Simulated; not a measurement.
A periodic model of amorphous Ge12Sb12Te30Al3:

```
AlGe4Sb4Te10
1.0
   11.91391     0.70496     0.44136
    0.70496    12.43774     0.37500
    0.44136     0.37500    11.92420
Ge Sb Te Al
12 12 30 3
Direct
  0.64709   0.90522   0.12061
  0.44974   0.21628   0.11169
  0.51174   0.98596   0.58424
  0.72113   0.25741   0.56690
  0.26727   0.72310   0.39202
  0.80867   0.79339   0.66472
  0.01534   0.70335   0.64256
  0.03631   0.36496   0.36736
  0.19801   0.07032   0.24063
  0.87242   0.22210   0.20454
  0.35836   0.59661   0.55222
  0.89980   0.00321   0.85006
  0.76058   0.75051   0.45225
  0.65385   0.31329   0.20886
  0.16648   0.41127   0.77270
  0.70730   0.51038   0.78288
  0.37840   0.27824   0.47351
  0.99480   0.76248   0.23312
  0.68741   0.44919   0.39076
  0.63718   0.74725   0.81961
  0.46215   0.47919   0.75188
  0.07746   0.22266   0.96179
  0.02054   0.29264   0.65344
  0.46677   0.77526   0.28283
  0.94257   0.17285   0.40773
  0.78634   0.94216   0.29440
  0.85243   0.25816   0.82286
  0.00163   0.59046   0.85951
  0.33503   0.70004   0.76021
  0.51687   0.24544   0.70096
  0.65705   0.11536   0.01076
  0.29494   0.10115   0.02341
  0.16243   0.83536   0.06328
  0.42501   0.00779   0.28535
  0.43808   0.74839   0.04123
  0.22729   0.15112   0.74254
  0.08519   0.89812   0.72573
  0.60528   0.16655   0.40522
  0.38878   0.41234   0.98588
  0.76221   0.62333   0.23592
  0.44119   0.95285   0.80732
  0.85167   0.51656   0.58071
  0.25055   0.28234   0.27554
  0.71369   0.50512   0.04775
  0.18838   0.58616   0.26315
  0.17595   0.48794   0.53893
  0.80660   0.80353   0.96420
  0.77556   0.01488   0.65673
  0.07976   0.86620   0.40734
  0.53154   0.76547   0.53786
  0.45441   0.49810   0.32230
  0.97266   0.05062   0.09473
  0.99231   0.38584   0.13328
  0.29347   0.06533   0.52315
  0.13779   0.74001   0.87605
  0.60536   0.07104   0.81143
  0.49138   0.54371   0.09711
```

All values below come from PBE-D3(BJ), scalar-relativistic without spin-orbit coupling, PAW (unnamed code default set, large-core Te) (plane waves to 420 eV). Neutral PBE cell, which sets geometry, pressure and energy: sampling: a 2×2×2 Γ-centred mesh; Fermi-Dirac width 0.05 eV; collinear spin, started from a total moment of 1 μB.

The cell was made by melting and quenching with the CHGNet potential and then relaxed with DFT. The hot cell started wider than the set density and was brought back towards it in steps. It is the lowest in DFT energy of 3 quenches. It is a model cell: composition and starting density were chosen by hand, and all elements were melted together. The geometry includes D3(BJ) dispersion. Its density started from a set value of 5.69 and ended at 5.90 g/cm³. The quench (nominally 63 K/ps over its main leg) was far faster than any real one, so the model tends to hold more defects than a real film. One small periodic cell is one sample of the glass; other quenches scatter about these values. Volume and shape were free in the relaxation.

**Question.** Give the pressure and the spacing of the highest filled and lowest empty levels.

**Answer.** 
- Pressure on a 2×2×2 Γ-centred mesh = 0.12 GPa
- Largest force and stress component on that mesh (the relaxation ran on one k-point at (1/4, 1/4, 1/4)) = 0.32 eV/Å and 0.2 GPa
- Gap on a 2×2×2 Γ-centred mesh (PBE) = within the smearing (under twice its width)
- Net moment = 0.00 μB

The cell holds an odd number of electrons, so with no net moment one band stays half filled and the gap must close at this composition and cell size. A closed spacing in one fast-quenched cell at PBE doesn't show the material to be a metal.

Cut-offs for bonds: Ge-Ge 2.82 Å, Ge-Sb 2.90 Å, Ge-Te 3.02 Å, Ge-Al 2.89 Å, Sb-Sb 3.20 Å, Sb-Te 3.14 Å, Sb-Al 3.12 Å, Te-Te 3.31 Å, Te-Al 3.11 Å, Al-Al 2.90 Å.
